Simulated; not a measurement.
## A computed series for SnS: response to strain

The parent structure is SnS in the GeS type structure (space group Pnma, No. 62).

```xyz
8
Lattice="10.9125 0.0000 0.0000 0.0000 3.9536 0.0000 0.0000 0.0000 4.1105" Properties=species:S:1:pos:R:3 pbc="T T T"
Sn     6.7358     2.9652     2.4353
Sn     9.6329     0.9884     0.3800
Sn     4.1767     0.9884     1.6752
Sn     1.2796     2.9652     3.7305
S      3.8753     2.9652     4.0128
S      1.5809     0.9884     1.9575
S      7.0372     0.9884     0.0978
S      9.3316     2.9652     2.1530
```

Cartesian axes are those of the cell as printed.

Strains are applied to the cell and any free atomic positions relax.

Levels (PAW, earlier PAW set): PBEsol-D3(BJ) (420 eV, scalar-relativistic without spin-orbit coupling); r2SCAN (500 eV, without spin-orbit coupling); PBEsol+SOC (420 eV, with spin-orbit coupling).

Band gaps by level, all at the geometries relaxed with PBEsol-D3(BJ):

```tsv
case	PBEsol-D3(BJ)	r2SCAN	PBEsol+SOC
base	0.30 eV	0.38 eV	0.28 eV
uniaxial strain ε_yy = +0.29 %	0.34 eV	…	0.32 eV
uniaxial strain ε_zz = −5.93 %	zero	zero	zero
```

**Question.** Some entries are withheld; estimate them.

**Answer.** 
- uniaxial strain ε_yy = +0.29 %, r2SCAN: 0.43 eV

Single points use the geometry relaxed with PBEsol-D3(BJ). The mesh was chosen for an insulator and is coarse for the gapless case. The spin-orbit shifts are approximate. Whether these cells are dynamically stable was not tested. The runs without spin-orbit coupling are not spin-polarised. Under uniaxial strain ε_zz = −5.93 % atoms moved by over 0.3 Å (layers or molecules slid or turned), so the response is not a plain elastic one. The zero or small gap of SnS can change with the level of theory.
